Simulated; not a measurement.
Take PtSe2 in the CdI2 type structure (space group P-3m1, No. 164; a = 3.739 Å, c = 4.635 Å; layered; relaxed with 0.1 eV smearing) as the base. Axes: x lies along a and z along c of the hexagonal cell.

Structures relaxed with PBEsol-D3(BJ) (PAW, without spin-orbit coupling).

Base:

Simulated powder pattern, Cu Kα1, λ = 1.54056 Å (kinematic, ideal powder, no thermal factors, no anomalous dispersion; the 8 strongest lines at most, above 2 %, up to 2θ = 90°):

```
2θ (°)  I/Imax (%)    hkl
------  ----------  -----
19.13           32  (001)
27.53           18  (100)
33.74          100  (011)
48.25           45  (102)
48.67           37  (110)
60.53           19  (201)
70.96           15  (022)
81.24           17  (121)
```

Perturbation: biaxial strain +1.50 %, plane normal [001], relaxed out of plane (Cartesian); in-plane vectors clamped, the third vector and the atoms free.

After the change:

Simulated powder pattern, Cu Kα1, λ = 1.54056 Å (kinematic, ideal powder, no thermal factors, no anomalous dispersion; the 8 strongest lines at most, above 2 %, up to 2θ = 90°):

```json
[
 {"2θ (°)": "19.50", "I/Imax (%)": "31", "hkl": "(001)"},
 {"2θ (°)": "27.11", "I/Imax (%)": "19", "hkl": "(100)"},
 {"2θ (°)": "33.62", "I/Imax (%)": "100", "hkl": "(011)"},
 {"2θ (°)": "47.91", "I/Imax (%)": "38", "hkl": "(110)"},
 {"2θ (°)": "48.64", "I/Imax (%)": "44", "hkl": "(102)"},
 {"2θ (°)": "59.79", "I/Imax (%)": "19", "hkl": "(201)"},
 {"2θ (°)": "80.01", "I/Imax (%)": "17", "hkl": "(121)"},
 {"2θ (°)": "89.92", "I/Imax (%)": "17", "hkl": "(212)"}
]
```

The indices refer to the base's conventional cell; one index is shown for lines that coincide.

Stability against distortions was not tested. The final runs are not spin-polarised.
